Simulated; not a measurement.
Stackings of Pt-slab on hBN

Shifts are of the upper layer in fractions of its own cell; each row is held in its registry by symmetry or ends near it. The vacuum step is the top level less the bottom one. Sheets (the planes next to the gap being B/N below and Pt above; layers strained to one cell). In every row the two lattices are twisted by -30° to fit that cell; "parallel" refers to their supercells.

Computed with PBE+D3(BJ) (plane waves to 420 eV, PAW). No spin–orbit coupling. A dipole correction is on.

```json
[
 {"registry and contact": "(1) parallel, no shift, started at 3.1 Å", "space group": "P3", "spacing (Å)": "3.12", "energy over the lowest (meV/Å²)": "0.0", "vacuum step (eV)": "+0.90"},
 {"registry and contact": "(2) parallel, no shift, started at 2.1 Å", "space group": "P3", "spacing (Å)": "3.11", "energy over the lowest (meV/Å²)": "0.0", "vacuum step (eV)": "+0.90"},
 {"registry and contact": "(3) parallel, shifted by (2/3,1/3), started at 3.1 Å", "space group": "P3", "spacing (Å)": "3.15", "energy over the lowest (meV/Å²)": "0.2", "vacuum step (eV)": "+0.88"},
 {"registry and contact": "(4) parallel, shifted by (2/3,1/3), started at 2.1 Å", "space group": "P3", "spacing (Å)": "3.17", "energy over the lowest (meV/Å²)": "0.2", "vacuum step (eV)": "+0.87"}
]
```
